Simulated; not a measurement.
Input for (MgO)1/(ScN)17 rock salt (110) superlattice on MgO:

Input:
```yaml
crystal:
  lattice:
    - [3.007760895, 0.0, 0.0]
    - [0.0, 4.253608441, 0.0]
    - [0.0, 0.0, 29.830972767]
  atoms:
    - { symbol: Mg, position: [0.0, 0.0, 0.0] }
    - { symbol: O, position: [0.0, 0.5, 0.0] }
    - { symbol: Sc, position: [0.5, 0.5, 0.0531357] }
    - { symbol: N, position: [0.5, 0.0, 0.0531357] }
    - { symbol: Sc, position: [0.0, 0.0, 0.1089937] }
    - { symbol: N, position: [0.0, 0.5, 0.1089937] }
    - { symbol: Sc, position: [0.5, 0.5, 0.1648518] }
    - { symbol: N, position: [0.5, 0.0, 0.1648518] }
    - { symbol: Sc, position: [0.0, 0.0, 0.2207098] }
    - { symbol: N, position: [0.0, 0.5, 0.2207098] }
    - { symbol: Sc, position: [0.5, 0.5, 0.2765679] }
    - { symbol: N, position: [0.5, 0.0, 0.2765679] }
    - { symbol: Sc, position: [0.0, 0.0, 0.3324259] }
    - { symbol: N, position: [0.0, 0.5, 0.3324259] }
    - { symbol: Sc, position: [0.5, 0.5, 0.3882839] }
    - { symbol: N, position: [0.5, 0.0, 0.3882839] }
    - { symbol: Sc, position: [0.0, 0.0, 0.444142] }
    - { symbol: N, position: [0.0, 0.5, 0.444142] }
    - { symbol: Sc, position: [0.5, 0.5, 0.5] }
    - { symbol: N, position: [0.5, 0.0, 0.5] }
    - { symbol: Sc, position: [0.0, 0.0, 0.555858] }
    - { symbol: N, position: [0.0, 0.5, 0.555858] }
    - { symbol: Sc, position: [0.5, 0.5, 0.6117161] }
    - { symbol: N, position: [0.5, 0.0, 0.6117161] }
    - { symbol: Sc, position: [0.0, 0.0, 0.6675741] }
    - { symbol: N, position: [0.0, 0.5, 0.6675741] }
    - { symbol: Sc, position: [0.5, 0.5, 0.7234321] }
    - { symbol: N, position: [0.5, 0.0, 0.7234321] }
    - { symbol: Sc, position: [0.0, 0.0, 0.7792902] }
    - { symbol: N, position: [0.0, 0.5, 0.7792902] }
    - { symbol: Sc, position: [0.5, 0.5, 0.8351482] }
    - { symbol: N, position: [0.5, 0.0, 0.8351482] }
    - { symbol: Sc, position: [0.0, 0.0, 0.8910063] }
    - { symbol: N, position: [0.0, 0.5, 0.8910063] }
    - { symbol: Sc, position: [0.5, 0.5, 0.9468643] }
    - { symbol: N, position: [0.5, 0.0, 0.9468643] }
basis:
  ecutwfc: 420
  ecutrho_ratio: 4
  xc_grid: 2
kpoints:
  mp_grid: { grid: [10, 7, 1] }
hamiltonian:
  xc: pbe
  dispersion: none
  pseudopotentials: { kind: paw }
scf:
  n_extra_bands: 21
  occupations: { method: fermi_dirac, width: 0.01 }
output:
  forces: true
  stress: true
  eigenstates:
    kpoints:
      - [0, 0, 0]
      - [0, 0, 0.5]
      - [0.5, 0.5, 0]
      - [0.5, 0, 0]
      - [0, 0.5, 0]
    e_range: [-4.0, 6.0]
    localisation: true
relax:
  f_tol: 0.02
  max_steps: 60
  cell: { fix: [a, b, angles], stress_tol: 0.08 }
```

Calculation: PBE (plane waves to 420 eV, PAW). No spin–orbit coupling. Its k-point mesh 10×7×1, Fermi–Dirac width 0.01 eV.

Question: Write the closing report of this run, without the band table and long remarks, to eight decimals at most.

Answer: 
```
SCF converged after 10 iterations
Free energy (F): -45391.049424 eV
Harris-Foulkes:  -45391.049424 eV  (|F-HF|=1.46e-11)
Internal energy: -45391.048440 eV  (E = F + TS)
E sigma→0 (E₀):  -45391.048932 eV
Entropy (-TS):   -0.000985 eV (-0.027 meV/atom)
Fermi energy:    13.599560 eV
--- Per-component energies (eV) ---
  E_band       = -1588.020191
  E_kinetic    = 7044.403281
  E_local      = -14387.709174  (includes V_loc(G=0)·N_el)
  E_nonlocal   = 2283.622048
  E_hartree    = 4764.926591
  E_xc         = -2964.103369
  E_vxc        = -3715.254700  (∫ρ·V_xc dr)
  E_paw        = -18847.282567  (= ΣΔE_a)
  E_vpaw       = -2342.939020  (= ΣTr[D̂ρ^β])
  E_aug_tail   = 0.004217  (compensation charges beyond the density's cutoff)
  E_ewald      = -23284.909467
  E_smearing   = -0.000985  (= −TS)
  E_closure    = 0.000000  (closes the sum)
  Σ components = -45391.049424   (vs F -45391.049424, Δ=0.00e0)
--- Forces (eV/Å), atoms counted from 1 ---
  atom   1  Mg    0.00000000     0.00000000     0.00000000
  atom   2  O      0.00000000     0.00000000     0.00000000
  atom   3  Sc     0.00000000     0.00000000    -0.00027868
  atom   4  N      0.00000000     0.00000000     0.00042802
  atom   5  Sc     0.00000000     0.00000000    -0.00094235
  atom   6  N      0.00000000     0.00000000     0.00083767
  atom   7  Sc     0.00000000     0.00000000    -0.00149776
  atom   8  N      0.00000000     0.00000000     0.00189989
  atom   9  Sc     0.00000000     0.00000000    -0.00078393
  atom  10  N      0.00000000     0.00000000     0.00139554
  atom  11  Sc     0.00000000     0.00000000     0.00011632
  atom  12  N      0.00000000     0.00000000    -0.00018607
  atom  13  Sc     0.00000000     0.00000000     0.00124876
  atom  14  N      0.00000000     0.00000000    -0.00195908
  atom  15  Sc     0.00000000     0.00000000     0.00170092
  atom  16  N      0.00000000     0.00000000    -0.00195318
  atom  17  Sc     0.00000000     0.00000000     0.00117359
  atom  18  N      0.00000000     0.00000000    -0.00139219
  atom  19  Sc     0.00000000     0.00000000     0.00000000
  atom  20  N      0.00000000     0.00000000     0.00000000
  atom  21  Sc     0.00000000     0.00000000    -0.00117359
  atom  22  N      0.00000000     0.00000000     0.00139219
  atom  23  Sc     0.00000000     0.00000000    -0.00170092
  atom  24  N      0.00000000     0.00000000     0.00195318
  atom  25  Sc     0.00000000     0.00000000    -0.00124876
  atom  26  N      0.00000000     0.00000000     0.00195908
  atom  27  Sc     0.00000000     0.00000000    -0.00011632
  atom  28  N      0.00000000     0.00000000     0.00018607
  atom  29  Sc     0.00000000     0.00000000     0.00078393
  atom  30  N      0.00000000     0.00000000    -0.00139554
  atom  31  Sc     0.00000000     0.00000000     0.00149776
  atom  32  N      0.00000000     0.00000000    -0.00189989
  atom  33  Sc     0.00000000     0.00000000     0.00094235
  atom  34  N      0.00000000     0.00000000    -0.00083767
  atom  35  Sc     0.00000000     0.00000000     0.00027868
  atom  36  N      0.00000000     0.00000000    -0.00042802
  max |Σ_I F_I| component: 7.05e-19 eV/Å
--- Stress (GPa, compression-positive) ---
       28.904848       0.000000       0.000000
        0.000000      32.296157       0.000000
        0.000000       0.000000      -0.002876
  P = ⅓ Tr σ = 20.3994 GPa (203.994 kbar)
--- Relaxed structure (6 steps of the walk, 6 accepted, 2 SCFs on fresh bases) ---
  F+E_penalty+E_count = -45391.04942444 eV   max|allowed force component| = 1.959e-3 eV/Å   (the final SCF, on the basis selected at the relaxed cell)
  cell:  # Å, volume = 377.7076 Å³
    - [3.00776090, 0.0, 0.0]
    - [0.0, 4.25360844, 0.0]
    - [0.0, 0.0, 29.52261788]
  atoms:
    - { symbol: Mg, position: [0.0, 0.0, 0.0] }
    - { symbol: O, position: [0.0, 0.5, 0.0] }
    - { symbol: Sc, position: [0.5, 0.5, 0.05557242] }
    - { symbol: N, position: [0.5, 0.0, 0.05522238] }
    - { symbol: Sc, position: [0.0, 0.0, 0.10931401] }
    - { symbol: N, position: [0.0, 0.5, 0.10917914] }
    - { symbol: Sc, position: [0.5, 0.5, 0.16595225] }
    - { symbol: N, position: [0.5, 0.0, 0.16597715] }
    - { symbol: Sc, position: [0.0, 0.0, 0.22128952] }
    - { symbol: N, position: [0.0, 0.5, 0.22113512] }
    - { symbol: Sc, position: [0.5, 0.5, 0.27719269] }
    - { symbol: N, position: [0.5, 0.0, 0.27719462] }
    - { symbol: Sc, position: [0.0, 0.0, 0.33282804] }
    - { symbol: N, position: [0.0, 0.5, 0.33274349] }
    - { symbol: Sc, position: [0.5, 0.5, 0.38858439] }
    - { symbol: N, position: [0.5, 0.0, 0.38857472] }
    - { symbol: Sc, position: [0.0, 0.0, 0.44428179] }
    - { symbol: N, position: [0.0, 0.5, 0.44425490] }
    - { symbol: Sc, position: [0.5, 0.5, 0.5] }
    - { symbol: N, position: [0.5, 0.0, 0.5] }
    - { symbol: Sc, position: [0.0, 0.0, 0.55571821] }
    - { symbol: N, position: [0.0, 0.5, 0.55574510] }
    - { symbol: Sc, position: [0.5, 0.5, 0.61141561] }
    - { symbol: N, position: [0.5, 0.0, 0.61142528] }
    - { symbol: Sc, position: [0.0, 0.0, 0.66717196] }
    - { symbol: N, position: [0.0, 0.5, 0.66725651] }
    - { symbol: Sc, position: [0.5, 0.5, 0.72280731] }
    - { symbol: N, position: [0.5, 0.0, 0.72280538] }
    - { symbol: Sc, position: [0.0, 0.0, 0.77871048] }
    - { symbol: N, position: [0.0, 0.5, 0.77886488] }
    - { symbol: Sc, position: [0.5, 0.5, 0.83404775] }
    - { symbol: N, position: [0.5, 0.0, 0.83402285] }
    - { symbol: Sc, position: [0.0, 0.0, 0.89068599] }
    - { symbol: N, position: [0.0, 0.5, 0.89082086] }
    - { symbol: Sc, position: [0.5, 0.5, 0.94442758] }
    - { symbol: N, position: [0.5, 0.0, 0.94477762] }
```

Cost: about 17 core-minutes (a rough figure).
